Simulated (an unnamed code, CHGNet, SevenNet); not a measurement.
**Elastic constant C11 of rock-salt VN (cubic form, which distorts at low temperature): levels of theory against measurement**

Reference value: 533 GPa (measured, temperature not stated, not corrected to a static lattice, single-crystal film on MgO(001), surface acoustic waves; as tabulated in Holec et al. (2012), arXiv:1111.2737).

```tsv
level (code)	value (GPa)	cell (Å³/atom)
CHGNet 0.3.0 (CHGNet)	___	8.78
SevenNet-l3i5 (SevenNet)	542	8.77
LDA (unnamed code)	753	8.26
PBE (unnamed code)	623	8.72
PBEsol (unnamed code)	700	8.45
```

### Question
What belongs in the gaps?

### Answer

- CHGNet 0.3.0 (CHGNet), value (GPa): 285

Differences against the reference: CHGNet 0.3.0 -47 %, SevenNet-l3i5 +1.7 %, LDA +41 %, PBE +16.9 %, PBEsol +31 %.

The reference's temperature isn't stated, so close values are not ranked against it. Off by more than 25 % (a bound picked here): CHGNet 0.3.0 (-47 %), LDA (+41 %), PBEsol (+31 %).

The measured value isn't corrected to a static lattice, so vibrations enter the comparison. A static lattice is as a rule stiffer than a warm one, by over a tenth in soft solids. The crystal itself was run without spin with LDA, PBE, PBEsol. LDA, PBE, PBEsol: symmetry holds this phase in the static calculation, where it need not be a minimum. Each level is taken at its own relaxed cell. The unnamed code's density-functional and Hartree–Fock values are scalar-relativistic unless marked +SOC, with PAW data made under PBE.

Machine-learned potentials (CHGNet 0.3.0, SevenNet-l3i5) are trained on DFT data, which may include these solids.

Differences are worked out from the printed values.

The unnamed code is a quantum-chemistry and plane-wave program.
